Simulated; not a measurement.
Cell and atoms of amorphous C36B24: The frame is taken from the quench, at a set temperature of 300 K (mean kinetic temperature of the stretch 488 K), run with the CHGNet potential and a short-range wall. The volume is set by the preparation, not predicted. It is a model cell: composition and starting density were chosen by hand, and all elements were melted together. Levels lie close to the Fermi energy in this frame, and no moments were tried. The stretch lasted under a few ps.

```
CELL_PARAMETERS angstrom
      8.11468     0.00000     0.00000
      0.00000     8.11468     0.00000
      0.00000     0.00000     8.11468
ATOMIC_POSITIONS crystal
  C  0.38552 0.07857 0.14115
  C  0.78890 0.27401 0.16356
  C  0.02329 0.07642 0.36942
  C  0.64840 0.41654 0.48916
  C  0.83925 0.28229 0.86798
  C  0.15288 0.69126 0.60523
  C  0.84826 0.24746 0.70469
  C  0.22627 0.98668 0.63515
  C  0.56077 0.53912 0.17585
  C  0.59127 0.25345 0.44138
  C  0.87896 0.57503 0.02727
  C  0.55387 0.09520 0.14217
  C  0.31594 0.11253 0.97619
  C  0.61876 0.08755 0.95973
  C  0.65523 0.91451 0.88660
  C  0.47328 0.11769 0.49635
  C  0.44529 0.09914 0.86328
  C  0.36870 0.87211 0.64852
  C  0.76059 0.20353 0.98900
  C  0.97921 0.85273 0.83240
  C  0.25535 0.45085 0.03804
  C  0.17551 0.98606 0.43163
  C  0.99131 0.41857 0.45559
  C  0.13942 0.35444 0.93667
  C  0.15121 0.16796 0.90972
  C  0.39706 0.62840 0.41346
  C  0.64494 0.76257 0.45833
  C  0.88895 0.08840 0.65177
  C  0.51375 0.58796 0.86402
  C  0.84764 0.59676 0.67559
  C  0.51268 0.71797 0.11999
  C  0.03933 0.41943 0.28966
  C  0.26214 0.65964 0.30622
  C  0.93169 0.73248 0.34952
  C  0.80343 0.82783 0.41835
  C  0.49704 0.60638 0.70257
  B  0.82056 0.94629 0.78005
  B  0.11396 0.75426 0.42010
  B  0.66152 0.60894 0.60100
  B  0.00528 0.60396 0.52151
  B  0.50510 0.91088 0.48045
  B  0.86615 0.67565 0.85384
  B  0.44159 0.52117 0.01850
  B  0.03845 0.68895 0.74940
  B  0.66613 0.17367 0.27998
  B  0.35244 0.99861 0.32957
  B  0.95407 0.23981 0.28903
  B  0.74566 0.47916 0.14648
  B  0.95116 0.42640 0.92653
  B  0.58024 0.57129 0.37955
  B  0.57153 0.75668 0.94349
  B  0.34170 0.66908 0.59944
  B  0.48174 0.91035 0.79491
  B  0.82464 0.39775 0.59062
  B  0.43428 0.79408 0.28479
  B  0.06671 0.01120 0.77489
  B  0.38448 0.10123 0.67112
  B  0.88171 0.00123 0.47630
  B  0.18226 0.52858 0.18412
  B  0.92902 0.58663 0.21306
```

The numbers are results of PBE, scalar-relativistic without spin-orbit coupling (plane waves to 420 eV, PAW), not measurements. Sampling: one k-point at (1/4, 1/4, 1/4); Fermi-Dirac width 0.05 eV; no spin polarisation. One k-point is coarse where levels lie close to the Fermi energy, as here: forces can move by some tenths of an eV/Å on a denser mesh.

**Question.** What static pressure (without the ions' kinetic part) does the frame have on this sampling and cutoff?

**Answer.** -3.42 GPa

**Question.** Predict the force on each atom.

**Answer.** 
```
atom     Fx     Fy     Fz
----  -----  -----  -----
C1    -1.06   0.17   2.09
C2    -1.18  -0.77   0.71
C3     0.89  -0.05   1.77
C4     0.52  -0.26   0.60
C5     0.28   1.14   0.96
C6     0.35  -2.59   0.96
C7    -0.18  -0.48  -2.50
C8    -1.31   1.74  -0.83
C9     1.72   2.66  -1.22
C10   -1.61  -3.44  -0.48
C11   -0.55   0.17  -0.30
C12    0.39  -1.40  -1.40
C13   -0.74  -0.57   2.04
C14   -1.25   0.39   2.88
C15    0.49   0.46  -2.05
C16    2.36   2.17   0.35
C17    1.40   1.54  -1.87
C18    1.19  -0.11   0.04
C19   -0.15   0.64   0.58
C20   -1.29  -2.26  -0.15
C21    0.83  -0.39  -1.76
C22   -1.04   1.07   0.27
C23   -0.71   1.16  -0.37
C24   -0.45  -2.72   0.22
C25    1.02   1.94   0.11
C26   -2.04  -0.97  -0.33
C27    0.28   1.30  -0.28
C28   -0.90  -1.77   1.62
C29    0.44   0.64   0.25
C30    0.36  -0.85   0.05
C31    0.56  -0.68   1.91
C32    0.10  -0.63  -0.16
C33   -0.52   0.31   1.19
C34    0.38  -1.92   0.05
C35    1.09   1.09  -0.30
C36   -0.09  -0.91  -0.96
B37    0.49  -0.90   0.84
B38    1.86   1.54  -1.93
B39   -0.40   0.13   0.07
B40   -2.72  -1.16   1.69
B41   -1.13  -0.57   0.03
B42   -0.23  -0.02   2.81
B43   -2.18  -2.23   1.78
B44    0.19   1.62  -2.83
B45   -0.60   1.95  -1.60
B46   -0.93   0.89  -0.15
B47    1.32   0.36  -2.09
B48   -0.63  -1.80  -0.87
B49    1.75  -0.84   0.37
B50   -0.86  -0.71  -0.65
B51    0.34  -0.78   1.99
B52    1.34   0.37  -0.45
B53   -1.02   1.43  -0.70
B54    1.00   1.42  -1.25
B55   -0.38   0.15  -1.01
B56    1.55   1.86  -0.45
B57    0.68   0.02  -1.04
B58    0.15   0.11  -0.18
B59   -0.74   0.07   1.91
B60    1.57   1.30   0.00
```
(forces in eV/Å)
